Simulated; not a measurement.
## Smallest direct gap on the k points sampled of MoS2 (R3m, No. 160, 3 atoms in the cell; start mp-1434; a measured phase of this formula has another space group) at several levels of theory

No measured value is used here.

```json
[
 {"level (code)": "LDA", "value (eV)": "1.83", "cell (Å³/atom)": "16.91"},
 {"level (code)": "PBEsol", "value (eV)": "1.80", "cell (Å³/atom)": "17.93"},
 {"level (code)": "r²SCAN", "value (eV)": "1.76", "cell (Å³/atom)": "19.04"},
 {"level (code)": "r²SCAN+rVV10", "value (eV)": "1.79", "cell (Å³/atom)": "18.03"},
 {"level (code)": "dielectric-dependent PBEsol hybrid", "value (eV)": "2.42", "cell (Å³/atom)": "17.93"},
 {"level (code)": "HSE06", "value (eV)": "2.54", "cell (Å³/atom)": "17.93"},
 {"level (code)": "PBE0", "value (eV)": "3.20", "cell (Å³/atom)": "17.93"},
 {"level (code)": "r²SCAN0", "value (eV)": "3.28", "cell (Å³/atom)": "17.93"}
]
```

At these levels the smallest gap is indirect and lower: LDA 0.72, PBEsol 1.00, r²SCAN 1.15, r²SCAN+rVV10 1.02, dielectric-dependent PBEsol hybrid 1.41, HSE06 1.62, PBE0 2.30, r²SCAN0 2.38 eV. Computed values are for a static lattice. Levels without +SOC have no spin–orbit coupling; where heavier elements are present it shifts gaps, mostly down, and can invert bands. The crystal itself was run without spin with LDA, PBEsol, r²SCAN, r²SCAN+rVV10, dielectric-dependent PBEsol hybrid, HSE06, PBE0, r²SCAN0; a magnetic state was not tried in these runs. The dielectric-dependent PBEsol hybrid took an exact-exchange fraction of 0.084 (1/ε∞ as computed). Values are at the level's own relaxed cell; dielectric-dependent PBEsol hybrid at the PBEsol cell; HSE06 at the PBEsol cell; PBE0 at the PBEsol cell; r²SCAN0 at the PBEsol cell. Cutoffs differ between the levels. The four hybrids ran on a 10×10×10 k mesh, the other levels on 12×12×12. Only the finer mesh holds the in-plane K point, where r²SCAN+rVV10 has its smallest direct gap; PBE0's was found at a mesh point beside it. The hybrids' direct gaps are therefore upper bounds, and part of their rise over the other levels comes from the mesh. The program's density-functional and Hartree–Fock values are scalar-relativistic unless marked +SOC, with PAW data made under PBE.

A start named mp-… is a Materials Project structure, which need not be a measured phase.

The program is a first-principles code.
